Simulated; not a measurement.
Starting structure for H2 on monolayer 1H MoS2, one in a 3x3 cell, started at the site 'hollow S-S-S'.

Host crystal: monolayer 1H MoS2, with a band gap (PBE, scalar-relativistic without spin-orbit coupling).

```xyz
29
Lattice="9.5540 0.0000 0.0000 -4.7770 8.2740 0.0000 0.0000 0.0000 22.5000" Properties=species:S:1:pos:R:3 pbc="T T T"
Mo     0.0000     1.8387    11.2500
Mo    -1.5923     4.5967    11.2500
Mo    -3.1847     7.3546    11.2500
Mo     3.1847     1.8387    11.2500
Mo     1.5923     4.5967    11.2500
Mo     0.0000     7.3546    11.2500
Mo     6.3693     1.8387    11.2500
Mo     4.7770     4.5967    11.2500
Mo     3.1847     7.3546    11.2500
S      1.5923     0.9193    12.8127
S      0.0000     3.6773    12.8127
S     -1.5923     6.4353    12.8127
S      4.7770     0.9193    12.8127
S      3.1847     3.6773    12.8127
S      1.5923     6.4353    12.8127
S      7.9616     0.9193    12.8127
S      6.3693     3.6773    12.8127
S      4.7770     6.4353    12.8127
S      1.5923     0.9193     9.6873
S      0.0000     3.6773     9.6873
S     -1.5923     6.4353     9.6873
S      4.7770     0.9193     9.6873
S      3.1847     3.6773     9.6873
S      1.5923     6.4353     9.6873
S      7.9616     0.9193     9.6873
S      6.3693     3.6773     9.6873
S      4.7770     6.4353     9.6873
H     -0.3800     0.0000    14.2527
H      0.3800     0.0000    14.2527
```

All values below come from PBE with D3(BJ) dispersion (plane waves to 420 eV, PAW).

Slab: 29 atoms; k 2x2x1, smearing 0.01 eV, dipole-corrected; 1 atoms held, the rest relaxed; no symmetry held; no spin, no spin-orbit, no U. Held atoms (counted from 1): 5.

### Question
Which atoms move most when this structure relaxes, how far, and what energy is gained?

### Answer
the energy falls by 0.69 eV. At the end no host atom lies within bonding distance. In D3-corrected PBE it is, or lies within 0.03 eV of, the lowest of the starts that converged. Moves over a fifth of the largest (Å, atoms counted from 1):

```tsv
atom	Δx	Δy	Δz
H28	0.00	0.08	1.58
H29	-0.01	0.08	1.58
```

Path of the relaxation:

```tsv
step	E − E_final (eV)	largest force component (eV/Å)
1	0.691	0.662
3	0.256	0.287
4	0.149	0.201
6	0.039	0.082
7	0.014	0.043
9	0.001	0.022
10	0.001	0.022
12	0.000	0.021
```
